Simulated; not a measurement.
# A computed series for CrAs: response to strain

The reference is CrAs (space group Pnma, No. 62; run as a ferromagnet, though real CrAs is a helical antiferromagnet at low temperature).

```xyz
8
Lattice="5.6365 0.0000 0.0000 0.0000 3.1764 0.0000 0.0000 0.0000 6.1261" Properties=species:S:1:pos:R:3 pbc="T T T"
Cr     2.8493     0.7941     1.8987
Cr     2.7872     2.3823     4.2274
Cr     5.6055     2.3823     4.9618
Cr     0.0311     0.7941     1.1643
As     3.9092     0.7941     5.7069
As     1.7273     2.3823     0.4192
As     4.5456     2.3823     2.6439
As     1.0909     0.7941     3.4822
```

Cartesian axes are those of the cell as printed.

Strains are applied to the cell and any free atomic positions relax; under stress the whole cell relaxes.

Method: PBEsol, PAW, cutoff 420 eV, spin-orbit coupling left out.

### Question
Only one of these ends up non-magnetic. Which?
A) isotropic strain +3.88 %
B) uniaxial stress, 0.5 GPa tension along x
C) uniaxial stress, 1 GPa compression along z
D) strain tensor (xx, yy, zz, yz, xz, xy) = (−0.68, +0.76, −2.50, +0.05, −0.11, +0.47) %

### Answer
D, strain tensor (xx, yy, zz, yz, xz, xy) = (−0.68, +0.76, −2.50, +0.05, −0.11, +0.47) %. Computed: isotropic strain +3.88 %: ferromagnetic; uniaxial stress, 1 GPa compression along z: ferromagnetic; uniaxial stress, 0.5 GPa tension along x: ferromagnetic; strain tensor (xx, yy, zz, yz, xz, xy) = (−0.68, +0.76, −2.50, +0.05, −0.11, +0.47) %: non-magnetic

The magnetic state is the one reached from the starting moments; the real material's order can differ, and small cells can't hold many antiferromagnetic ones. Beyond what the load breaks, stability against distortions was not tested. Starting moments died away, wholly or in part, for strain tensor (xx, yy, zz, yz, xz, xy) = (−0.68, +0.76, −2.50, +0.05, −0.11, +0.47) %; another magnetic solution may exist.
